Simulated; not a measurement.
**MgSe, response to strain**

Base system: MgSe in the rock salt structure (space group Fm-3m, No. 225; a = 5.450 Å). Axes: x, y, z lie along the cube axes.

Strains are applied to the cell and any free atomic positions relax.

Method: Kohn–Sham DFT with the PBEsol functional, run with PAW and 420 eV plane waves, spin-orbit coupling left out.

```tsv
uniaxial strain ε_zz (%)	band gap (eV)
0	1.78
0.5	1.74
1	1.71
1.5	1.68
2	1.66
2.5	?
3	1.60
```

Task: Fit E_g = E₀ + Dε (ε in %) to the rows shown and predict the withheld row.

Result: Least squares on the printed values gives E₀ = 1.77 eV, D = -58.3 meV per % of strain (largest residual 0.01 eV); this predicts 1.63 eV, and the run gives 1.63 eV, in agreement.

Stability against distortions was not tested.
